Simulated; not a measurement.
We consider BeCl2 (Ibam, No. 72), described by r²SCAN0 (PAW).

Settings: plane-wave cutoff 520 eV, 6×6×6 k mesh, Fermi–Dirac smearing 0.01 eV, scalar-relativistic PAW data made under PBE.

Cell (relaxed with PBEsol):

```cif
data_Be2Cl4
_chemical_formula_sum 'Be2 Cl4'
_space_group_name_H-M_alt 'P 1'
_space_group_IT_number 1
_cell_length_a 6.52273
_cell_length_b 6.52273
_cell_length_c 6.52273
_cell_angle_alpha 128.490
_cell_angle_beta 72.245
_cell_angle_gamma 133.046
loop_
_space_group_symop_operation_xyz
  'x, y, z'
loop_
_atom_site_label
_atom_site_type_symbol
_atom_site_fract_x
_atom_site_fract_y
_atom_site_fract_z
_atom_site_occupancy
Be1 Be 0.25000 0.25000 0.00000 1
Be2 Be 0.75000 0.75000 0.00000 1
Cl1 Cl 0.60407 0.30687 0.91094 1
Cl2 Cl 0.39593 0.69313 0.08906 1
Cl3 Cl 0.89593 0.80687 0.70280 1
Cl4 Cl 0.10407 0.19313 0.29720 1
```

Question: Give the computed band gap and smallest direct gap on the k points sampled.

Answer: 
* **band gap**: 8.90 eV (indirect)
* **smallest direct gap on the k points sampled**: 9.08 eV

Note: the cell is over a tenth larger than the published one: the level's own overestimate first of all, though another phase or state, or a fault of the published cell, is possible; the cell has widely spaced layers and the level no dispersion term, so their spacing and the moduli can rest on weak binding.

Computed values are for the static lattice.
